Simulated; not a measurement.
We look at the formation energy of SrLaTiAlO6 (P4mm) from the elements. Reaction: La (P6₃/mmc) + Ti (hcp) + Al (fcc) + Sr (fcc) + 3 O2 (gas) → SrLaTiAlO6 (P4mm). The sign is products less reactants. The value is per atom of the solid.

SrLaTiAlO6 (P4mm), 10 atoms in the cell; this is a structure built by hand that this text hasn't matched to a measured one; spin state with PBE: run without spin, k-point mesh 10×10×6 on the run's own vectors.
```
CELL_PARAMETERS angstrom
      3.88292     0.00000     0.00000
      0.00000     3.88292     0.00000
      0.00000     0.00000     7.75066
ATOMIC_POSITIONS crystal
  Sr 0.00000 0.00000 0.99346
  O  0.50000 0.50000 0.00531
  Ti 0.50000 0.50000 0.25171
  O  0.50000 0.00000 0.26622
  O  0.00000 0.50000 0.26622
  La 0.00000 0.00000 0.52296
  O  0.50000 0.50000 0.51038
  Al 0.50000 0.50000 0.75779
  O  0.50000 0.00000 0.74847
  O  0.00000 0.50000 0.74847
```

La (P6₃/mmc), 4 atoms in the cell, k-point mesh 18×18×6 on the run's own vectors. Conventional cell: a = b = 3.7694 Å, c = 12.1134 Å, α = β = 90.00°, γ = 120.00°.

Ti (hcp, P6₃/mmc), 2 atoms in the cell; spin state with PBE: run without spin, k-point mesh 24×24×14 on the run's own vectors. Conventional cell: a = b = 2.940 Å, c = 4.654 Å, α = β = 90.00°, γ = 120.00°.

Al (fcc, Fm-3m), 1 atom in the cell, k-point mesh 26×26×26 on the run's own vectors. Conventional cell: a = b = c = 4.042 Å, α = β = γ = 90.00°.

Sr (fcc, Fm-3m), 1 atom in the cell, k-point mesh 18×18×18 on the run's own vectors. Conventional cell: a = b = c = 6.039 Å, α = β = γ = 90.00°.

An isolated O2 molecule (triplet) in a box of 11 × 11 × 13 Å.

Plane-wave PAW calculations with the program, its default PAW set, cutoff 420 eV, 500 eV for r2SCAN. The structures are at rest with PBE; other levels are single points on them. HSE06 runs on coarser k-point meshes, mended by the PBE difference between the two meshes. Some cells are metallic or hold partly filled levels, where a hybrid on a coarse mesh is less sure. Neutral cells; Fermi-Dirac smearing of at most 0.10 eV in the solids, energies taken to zero width. The lattices are those relaxed with PBE, so at other levels the solids can be strained, which adds to the spread. A dispersion term (D3(BJ), or D4 for r2SCAN) was computed beside these levels and is taken off wherever the name lacks it. No zero-point or thermal terms. Cells are local rest points, mostly with their start's symmetry. Spin-orbit coupling is left out.

### Question
What value does r2SCAN give?

### Answer
-3.52 eV/atom, for La (P6₃/mmc) + Ti (hcp) + Al (fcc) + Sr (fcc) + 3 O2 (gas) → SrLaTiAlO6 (P4mm).

### Question
How does the value move with the functional?

### Answer
```tsv
Functional	value (eV/atom)	less r2SCAN
HSE06	-3.35	0.17
```

The levels shown span 0.17 eV/atom, from r2SCAN (-3.52) to HSE06 (-3.35).
